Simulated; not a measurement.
Consider SrTiO3 in the cubic perovskite structure (space group Pm-3m, No. 221; a = 3.891 Å). Axes: x, y, z lie along the cube axes.

Level of theory: PBEsol (PAW; 420 eV plane waves; without spin-orbit coupling).

Before the change:

The shortest interatomic distance is 1.946 Å. The cell is relaxed, with a stress close to zero.

Perturbation: the cell is stretched by 1.20 % along z with no lateral relaxation, with the atoms held by symmetry at their centrosymmetric sites (space group P4/mmm), where the forces vanish.

Q: Predict the new stress.

A: The stress (xx, yy, zz, yz, xz, xy; compression positive) amounts to (-1.21, -1.21, -3.95, 0.00, 0.00, 0.00) GPa.

Only the stretched cell carries an imposed strain. Stability against distortions was not tested. The final runs are not spin-polarised. Many cubic perovskites are stable only at high temperature; tilts and polar distortions were not tested.
